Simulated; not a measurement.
**Zr-slab (1×1) on WS2 (1×1), started at parallel, no shift (WS2 trigonal-prismatic (1H); facing atoms over hollows or bridges; layers strained to one cell); the local minimum reached from a spacing of 2.9 Å, and another start can end elsewhere**

Levels used, each named beside its values: PBE+D3(BJ) (plane waves to 420 eV, PAW); PBE (plane waves to 420 eV, PAW); r2SCAN (plane waves to 500 eV, PAW). Geometries and values that name no level are of the first. No spin–orbit coupling; with elements this heavy it can move edges by tenths of an eV. Its k-point mesh 15×15×1, Fermi–Dirac width 0.05 eV. A dipole correction is on.

The gap between facing atomic planes comes out as 1.81 Å. The step of the vacuum level across the stack (top less bottom) is -0.14 eV and the in-plane strain of Zr-slab against the same thin slab relaxed alone is +0.3 %. The interaction energy of the frozen layers is -184.7 meV/Å² and the interaction energy without the D3 term at this geometry comes out as -106.1 meV/Å². The interaction energy at r2SCAN, without a dispersion term, at this geometry is -127.7 meV/Å² and the spacing and interaction energy when relaxed at plain PBE is 1.8 Å and -112.3 meV/Å². The work functions of the lower and upper faces is 4.36 and 4.23 eV and the estimate of the barrier from a rigid shift of the sheet's edges is withheld, since binding this strong or this close can mix the sheet's bands with the metal's. The work function of the free Zr-slab face is 4.24 eV and the electron barrier by the Schottky–Mott rule, from the layers frozen as in the stack comes out as 0.42 eV.

```
CELL_PARAMETERS angstrom
      3.15936     0.00000     0.00000
     -1.57968     2.73608     0.00000
      0.00000     0.00000    31.72000
ATOMIC_POSITIONS crystal
  S  0.66667 0.33333 0.30097
  W  0.33333 0.66667 0.35017
  S  0.66667 0.33333 0.40296
  Zr 0.33333 0.66667 0.46016
  Zr 0.66667 0.33333 0.54105
  Zr 0.33333 0.66667 0.62395
  Zr 0.66667 0.33333 0.70127
```
